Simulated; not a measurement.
Start from MgSe in the rock salt structure (space group Fm-3m, No. 225; a = 5.450 Å). Axes: x, y, z lie along the cube axes.

Calculations: PBEsol (PAW, no spin-orbit coupling).

Strains are applied to the cell and any free atomic positions relax.

One change was made to it. Results:

The band gap falls by 0.174 eV, from 1.78 eV to 1.60 eV; the electron mass goes from 0.49 mₑ along k, 0.23 mₑ across (at X) to 0.47 mₑ along k, 0.24 mₑ across (at X).

**Question.** What was done to the base?
(A) uniaxial strain ε_zz = +3.00 %
(B) uniaxial strain ε_zz = −0.50 %
(C) uniaxial strain ε_zz = −3.00 %
(D) uniaxial strain ε_zz = +1.00 %

**Answer.** A, uniaxial strain ε_zz = +3.00 %. For comparison, the band gap in the other runs: uniaxial strain ε_zz = −3.00 % gives 1.68 eV; uniaxial strain ε_zz = +1.00 % gives 1.71 eV; uniaxial strain ε_zz = −0.50 % gives 1.76 eV.

Effective masses come from finite differences of ±0.01 Å⁻¹. Along k means along the line from Γ to the band edge. Stability against distortions was not tested.
